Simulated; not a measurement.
Consider a periodic stack without vacuum, epsilon TaN (1 0 0) on wurtzite ZnO (1 1 0) (film strained to the substrate, started from cuts of the bulks and a machine-learned relaxation; slabs Zn16O16 and Ta12N12, both stoichiometric): substrate slab Zn16O16, film Ta12N12, surface cells [[0, 1], [-1, 0]] and [[0, 2], [-1, 0]], film strained by -2.8 and +1.3 %, outermost planes OZn/OZn and NTa/NTa as cut, which need not be the usual terminations. Its start:

```xyz
56
Lattice="5.6802 0.0000 -0.0098 0.0000 5.2938 0.0076 0.9039 0.9182 24.5661" Properties=species:S:1:pos:R:3 pbc="T T T"
Zn     5.0138     2.6929     1.5106
Zn     3.5085     5.3523     1.5349
O      5.2461     4.5779     1.2797
O      3.2769     1.9363     1.3942
Zn     2.3354     2.5964     2.9580
Zn     0.4882     5.2390     2.9214
O      2.3828     4.6075     2.9906
O      0.4398     1.9520     2.9961
Zn     5.1999     2.6000     4.6531
Zn     3.3205     5.2510     4.6475
O      5.2263     4.6141     4.6167
O      3.3008     1.9646     4.6357
Zn     2.3718     2.6019     6.2737
Zn     0.4669     5.2454     6.2950
O      2.3672     4.6105     6.2877
O      0.4703     1.9641     6.3166
Zn     5.2292     2.6072     7.9600
Zn     3.3211     5.2522     7.9168
O      5.2240     4.6188     7.9727
O      3.3312     1.9671     7.9274
Zn     2.3694     2.6191     9.5319
Zn     0.4608     5.2546     9.6561
O      2.3578     4.6189     9.5531
O      0.4705     1.9806     9.6711
Zn     5.1944     2.6535    11.2929
Zn     3.2581     5.2444    11.2512
O      5.1738     4.6445    11.3125
O      3.3318     1.9587    11.1937
Zn     2.2286     2.7310    12.6025
Zn     6.0551     5.2098    13.0670
O      2.1830     4.6108    12.7143
O      6.1102     2.0405    13.0552
Ta     4.7972     4.5723    16.4704
Ta     1.9480     4.4367    16.8148
Ta     6.0950     1.9215    15.1727
Ta     3.2892     1.5945    15.4137
Ta     6.1123     1.8052    18.2914
Ta     3.2865     1.7949    18.3053
N      4.7143     5.4299    18.4678
N      1.8567     5.5035    18.5906
N      4.7646     5.5935    14.7106
N      1.6901     5.6122    15.2260
N      4.7043     2.4171    16.7393
N      1.8241     2.3902    16.8033
Ta     4.7009     1.8692    21.3967
Ta     1.8541     1.9524    21.5995
Ta     6.1283     4.4480    19.7958
Ta     3.2847     4.4416    19.7706
Ta     6.1492     4.4974    22.7121
Ta     3.2872     4.3660    22.7959
N      4.7558     2.9883    23.0441
N      1.8279     3.0729    23.3023
N      4.7053     2.8289    19.5216
N      1.8550     2.7792    19.6183
N      4.6826     5.0266    21.2847
N      1.9075     5.0916    21.3186
```

The start was prepared with a machine-learned potential, and the result is one local minimum, with the in-plane cell held and forces under 0.04 eV/Å; the film can end far from its bulk form.

These are PBE (plane waves to 420 eV, PAW) values and carry that method's errors. Spin–orbit coupling is left out; the runs are not spin-polarised; PBE gaps are too small against experiment. Its k-point mesh 5×5×1, Fermi–Dirac width 0.05 eV.

Problem. Predict the relaxed interface.

Solution. 
```
Item                                                                                       Result
--------------------------------------------------------------------------------  ---------------
interface area                                                                            30.1 Å²
period                                                                                    23.39 Å
heights between the nearest atoms of the two slabs at the two interfaces          1.10 and 1.11 Å
Ta–Zn contacts across the interfaces within 1.22 times the sum of covalent radii  10, mean 3.16 Å
O–Ta contacts across the interfaces within 1.22 times the sum of covalent radii    4, mean 2.10 Å
N–Zn contacts across the interfaces within 1.22 times the sum of covalent radii    2, mean 1.97 Å
```
